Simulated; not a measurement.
Take TiO2 in the rutile structure (space group P4_2/mnm, No. 136; a = 4.597 Å, c = 2.954 Å) as the base. Axes: x, y, z lie along a, b, c of the conventional cell.

The values are results of DFT with r2SCAN, PAW potentials and a 500 eV plane-wave cutoff, no spin-orbit coupling, earlier PAW set, not measurements.

Strains are applied to the cell and any free atomic positions relax; under biaxial strain the out-of-plane vector relaxes too.

One change was made to it. Results:

```tsv
quantity	base	after
electron mass (principal values)	0.58, 1.2, 1.2 mₑ (at Γ)	0.59, 1.2, 1.3 mₑ (at Γ)
pressure (mean of the normal stresses, compression positive)	0.00 GPa	-1.54 GPa
shortest interatomic distance	1.948 Å	1.950 Å
```

**Question.** Which of these changes matches the shifts?
(A) biaxial strain −1.19 %, plane normal [001], relaxed out of plane
(B) isotropic strain +0.96 %
(C) uniaxial strain ε_yy = +0.72 %

**Answer.** C, uniaxial strain ε_yy = +0.72 %. For comparison, the electron mass in the other runs: biaxial strain −1.19 %, plane normal [001], relaxed out of plane gives 0.59, 1.2, 1.2 mₑ (at Γ); isotropic strain +0.96 % gives 0.61, 1.2, 1.2 mₑ (at Γ).

The levels and masses belong to the bands next to the band gap. Masses are band curvatures over ±0.01 Å⁻¹ around the edge. Stability against distortions was not tested. The final runs are not spin-polarised.
